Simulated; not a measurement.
Start of a relaxation of Ti-slab on hBN (a run towards one local minimum of the spacing) (the planes next to the gap being B/N below and Ti above; layers strained to one cell):

```
CELL_PARAMETERS angstrom
      5.01764     0.00000     0.00000
     -2.50882     4.34540     0.00000
      0.00000     0.00000    28.00000
ATOMIC_POSITIONS crystal
  B  0.16667 0.33333 0.32143
  B  0.16667 0.83333 0.32143
  B  0.66667 0.33333 0.32143
  B  0.66667 0.83333 0.32143
  N  0.33333 0.16667 0.32143
  N  0.33333 0.66667 0.32143
  N  0.83333 0.16667 0.32143
  N  0.83333 0.66667 0.32143
  Ti 0.33333 0.33333 0.43214
  Ti 0.66667 0.00000 0.43214
  Ti 0.00000 0.66667 0.43214
  Ti 0.33333 0.00000 0.51429
  Ti 0.66667 0.66667 0.51429
  Ti 0.00000 0.33333 0.51429
  Ti 0.33333 0.33333 0.59643
  Ti 0.66667 0.00000 0.59643
  Ti 0.00000 0.66667 0.59643
  Ti 0.33333 0.00000 0.67857
  Ti 0.66667 0.66667 0.67857
  Ti 0.00000 0.33333 0.67857
```

All values below come from PBE+D3(BJ) (plane waves to 420 eV, PAW). No spin–orbit coupling; the runs are not spin-polarised. Its k-point mesh 9×9×1, Fermi–Dirac width 0.05 eV. A dipole correction is on.

Held fixed: the whole cell; x and y of atoms 15, 16, 17, 18, 19, 20 are held; free forces relaxed under 0.012 eV/Å.

What does it relax into, and how much energy is released?

The energy falls by 0.309 eV, and the end has space group P3, which the start had and the run cannot lower; the largest move of an atom within the cell is 0.214 Å (Ti9).

```
CELL_PARAMETERS angstrom
      5.01764     0.00000     0.00000
     -2.50882     4.34540     0.00000
      0.00000     0.00000    28.00000
ATOMIC_POSITIONS crystal
  B  0.16633 0.33330 0.31576
  B  0.16698 0.83367 0.31576
  B  0.66667 0.33333 0.31616
  B  0.66670 0.83302 0.31576
  N  0.33327 0.16712 0.31560
  N  0.33333 0.66667 0.31520
  N  0.83288 0.16615 0.31560
  N  0.83385 0.66673 0.31560
  Ti 0.33400 0.33225 0.43978
  Ti 0.66775 0.00175 0.43978
  Ti 0.99825 0.66600 0.43978
  Ti 0.33328 0.99974 0.51647
  Ti 0.66645 0.66672 0.51647
  Ti 0.00026 0.33355 0.51647
  Ti 0.33333 0.33333 0.60180
  Ti 0.66667 0.00000 0.60180
  Ti 0.00000 0.66667 0.60180
  Ti 0.33333 0.00000 0.67871
  Ti 0.66667 0.66667 0.67871
  Ti 0.00000 0.33333 0.67871
```
